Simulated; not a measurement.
The starting structures come from a database of crystals and need not be the phases stable at ambient conditions.

 Where the default PAW files enter, the runs use the earlier of the program's two default sets.

Data:

```
CELL_PARAMETERS angstrom
      4.83262     0.00000     0.00000
      0.00000     7.65129     0.00000
      0.00000     0.00000     4.83262
ATOMIC_POSITIONS crystal
  Te 0.02773 0.50000 0.97227
  Te 0.52773 0.25000 0.52773
  Te 0.97227 0.00000 0.02773
  Te 0.47227 0.75000 0.47227
  O  0.13926 0.68488 0.73979
  O  0.76021 0.43488 0.63926
  O  0.86074 0.18488 0.26021
  O  0.23979 0.93488 0.36074
  O  0.36074 0.56512 0.23979
  O  0.73979 0.81512 0.13926
  O  0.63926 0.06512 0.76021
  O  0.26021 0.31512 0.86074
```

Space group of this cell: P4_12_12. The cell is taken as given.

All values below come from r2SCAN (plane waves, PAW).

The current runs along the normal of the first two printed vectors; no spin-orbit coupling. Scaled by the factor s: both lengths across the current (ions clamped). Meshes 6×4×6 and 6×4 across the current in all rows.

| s | mean pressure (GPa) | slowest mid-gap decay constant κ (1/Å) |
|---|---|---|
| 0.98 | 7.3 | 0.425 |
| 1.00 | 0.3 | 0.416 |
| 1.02 | -5.4 | ? |

**Question.** Take the slope of the slowest mid-gap decay constant κ against ln s from the two given rows, extrapolate to s = 1.02, and say what the run there gives.

**Answer.** Slope = (0.425 − 0.416) / ln 0.98 = -0.445 1/Å. The line gives 0.416 + (-0.445) × ln 1.02 = 0.407 1/Å. The run gives 0.406 1/Å, 0.001 1/Å under the line, 13 % of the predicted step.
